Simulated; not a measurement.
Si (diamond structure), cut as truncated octahedron centred on an atom, 413 atoms under the ending, 2.53 nm across, dimers on {100} faces, H-ended. Cell contents Si413H172; atoms relaxed. Basis: localised support functions (accuracy medium) on a full density matrix. k-points: zone centre alone; occupations: fixed; spin polarisation not allowed. Spin-orbit coupling is left out.

Q: What electronic structure (gap or metallic character, levels against vacuum) does PBE, support functions at accuracy medium on the grid of 420 eV give?

A: 
* **electronic character**: not metallic
* **Kohn-Sham HOMO-LUMO gap**: 1.62 eV
* **depth of the highest filled level under the vacuum level**: 5.15 eV
* **depth of the lowest empty level under the vacuum level**: 3.53 eV
* **weight of the highest filled level on the ending and the atoms that carry it**: 0.15
* **weight of the lowest empty level on the ending and the atoms that carry it**: 0.24
* **change of bonding against the cut**: none
* **number of neighbours within 2.833 Å (ending not counted)**: 2 for 12 atoms, 3 for 148 atoms, 4 for 253 atoms
* **mean Si-Si distance (least to greatest)**: 2.364 Å (2.328 to 2.416)
